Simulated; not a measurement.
Base system: a 16-atom supercell of AlAs in the zinc blende structure (space group F-43m, No. 216; a = 5.678 Å) at its relaxed geometry.

Method: r2SCAN/PAW, no SOC.

Base values:

The pressure is 0.0 GPa and the mean distance from the defect site to its nearest host atoms is 246 pm.

Modification: one As atom is replaced by Sb, atoms relaxed at fixed cell, starting from a slightly rattled geometry.

Tabulated Pauling electronegativity and covalent radius: As 2.18, 1.19 Å; Sb 2.05, 1.39 Å.

What happens to the largest displacement of a host atom from its site in the perfect cell, pressure and mean distance from the defect site to its nearest host atoms?

The largest displacement of a host atom from its site in the perfect cell comes out as 0.10 Å; the pressure goes from zero to 2.6 GPa; the mean distance from the defect site to its nearest host atoms increases by 10 pm (246 pm → 256 pm).

Other magnetic orders, which the real material may have, were not ruled out. The cell is small, so the values are those of an ordered compound at a high defect concentration; dilute-limit values will differ. Seeded moments were not kept for Sb on a As site. The defect cell is spin-polarised and ends with 0.0 μB.
